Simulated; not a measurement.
## Tb, element substitutions

Consider Tb in the hcp (Mg type) structure (space group P6_3/mmc, No. 194; ferromagnetic).

```
CELL_PARAMETERS angstrom
      3.46279     0.00000     0.00000
     -1.73139     2.99886     0.00000
      0.00000     0.00000     5.56110
ATOMIC_POSITIONS crystal
  Tb 0.33333 0.66667 0.75000
  Tb 0.66667 0.33333 0.25000
```

Each row replaces one element on all its sites; cell and atoms are relaxed.

Level of theory: PBEsol, scalar-relativistic without spin-orbit coupling.

```json
[
 {"variant": "base", "c/a ratio": "1.606", "volume per atom": "28.87 Å³"},
 {"variant": "Tb → Hf", "c/a ratio": "?", "volume per atom": "21.61 Å³"},
 {"variant": "Tb → Mg", "c/a ratio": "?", "volume per atom": "22.53 Å³"},
 {"variant": "Tb → La", "c/a ratio": "?", "volume per atom": "?"}
]
```

**Question.** Complete the table.

**Answer.** 
- Tb → Hf, c/a ratio: 1.583
- Tb → Mg, c/a ratio: 1.639
- Tb → La, c/a ratio: 1.648
- Tb → La, volume per atom: 34.46 Å³

The magnetic state is the one reached from the starting moments; the real material's order can differ, and small cells can't hold many antiferromagnetic ones. Open 4f shells without U are poorly described, and the f state was not checked. No phonon test of stability was made. Spin-polarised in the final run: base; the other runs are not.
